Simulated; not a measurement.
System: AuBr (I4₁/amd, No. 141, 8 atoms in the cell; start mp-570140; a measured phase of this formula has another space group). Method: PBEsol (plane waves, PAW).

Numerical settings: plane-wave cutoff 500 eV, 8×8×8 k mesh, gaussian smearing 0.02 eV, scalar-relativistic PAW data made under PBE.

Cell (relaxed at this level):

Space group I4₁/amd, origin choice 1 (No. 141); a = b = 7.061 Å, c = 8.964 Å, α = β = γ = 90.00°

```json
[
 {"atom": "Au", "site": "8c", "symmetry": ".2/m.", "x": "0.0000", "y": "0.2500", "z": "0.1250"},
 {"atom": "Br", "site": "8e", "symmetry": "2mm.", "x": "0.0000", "y": "0.0000", "z": "0.3075"}
]
```
(The calculation used a cell of 8 atoms; values per cell refer to that cell.)

Problem. What does this level give for the band gap?

Solution. 
* **band gap**: 1.65 eV (on the SCF k mesh)

Note: the relaxation could not lower the start's symmetry, so the cell can be a saddle point above a distorted one.

Spin–orbit coupling is not included; with these elements it can move the gap by several tenths of an eV or more.

The computed numbers hold no vibrational or temperature effects.

A start named mp-… is a Materials Project structure, which need not be a measured phase.
